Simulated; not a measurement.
The parent structure is MnNiO3 (space group R-3, No. 148; ferrimagnetic).

```xyz
10
Lattice="2.4177 1.3959 4.4479 -2.4177 1.3959 4.4479 0.0000 -2.7918 4.4479" Properties=species:S:1:pos:R:3 pbc="T T T"
Mn     0.0000     0.0000     2.0469
Mn     0.0000     0.0000    11.2967
Ni     0.0000     0.0000     4.7172
Ni     0.0000     0.0000     8.6264
O     -1.7242     0.0831     7.7319
O      1.7242    -0.0831     5.6117
O      0.7902    -1.5348     7.7319
O     -0.7902     1.5348     5.6117
O      0.9341     1.4517     7.7319
O     -0.9341    -1.4517     5.6117
```

The values are results of PBEsol/PAW, spin-orbit coupling left out, not measurements.

For the base:

| Quantity | Value |
|---|---|
| Shortest interatomic distance | 1.857 Å |
| Smallest direct gap | 0.83 eV |
| Gap character | indirect, k = (1/4, 1/4, -1/4) in the run's primitive reciprocal basis → F |

Perturbation: a hydrostatic pressure of 3 GPa.

### Question
Predict the new shortest interatomic distance, smallest direct gap and gap character.

### Answer
The shortest interatomic distance falls by 0.007 Å (1.857 Å → 1.850 Å); the smallest direct gap grows by 0.04 eV to 0.87 eV; the gap character remains indirect, k = (1/4, 1/4, -1/4) in the run's primitive reciprocal basis → F.

Load acts through the strain it causes; cell and atoms are relaxed under it. Stability against distortions was not tested. Seeded moments were not kept for the base. No Hubbard U is applied and the magnetic state is the run's own (MnNiO3 ferrimagnetic); small cells can't hold the antiferromagnetic order that many such compounds have, so gaps and moments can be off. A gap here joins edges of opposite spin (a spin-flip gap).
